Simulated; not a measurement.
System: L1₂ (Cu3Au-type) Ni3Al. Method: PBE0 (plane waves, PAW).

Settings: plane-wave cutoff 460 eV, 8×8×8 k mesh, Fermi–Dirac smearing 0.05 eV, spin-polarised with parallel moments, scalar-relativistic PAW data made under PBE.

Properties against volume:

```
V (Å³/atom)  P (GPa)  moment (μB per cell of 4 atoms)
-----------  -------  -------------------------------
10.517         11.09                             1.13
10.793          5.23                             1.14
10.950          2.25                             1.14
11.347         -3.92                             1.18
11.624         -7.70                             1.18
```
